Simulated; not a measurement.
Base system: CdSiP2 in the chalcopyrite structure (space group I-42d, No. 122; a = 5.724 Å, c = 10.582 Å). Axes: x, y, z lie along a, b, c of the conventional cell.

Level of theory: PBE (plane waves to 420 eV, PAW, no spin-orbit coupling).

Perturbation: tensor shear ε_xz = +2.04 % (engineering shear γ = 0.0408); the atoms relax in the strained cell.

Question: Predict the stress tensor and what it implies for the stiffness.

Answer: Stress of the strained cell less that of the base (GPa, compression positive):
```
   0.03    0.00   -2.16
   0.00    0.00    0.00
  -2.16    0.00    0.02
```

Then −Δσ/γ with γ = 2ε = 0.0408 gives secant stiffness values (nonlinear terms included at this strain): C55 ≈ 53 GPa.

As a check, the harmonic strain energy −½ V₀ Δσ:ε is 6.0 meV/atom; the computed energy rise is 6.0 meV/atom.

Stability against distortions was not tested.

The program is a quantum-chemistry and plane-wave code.
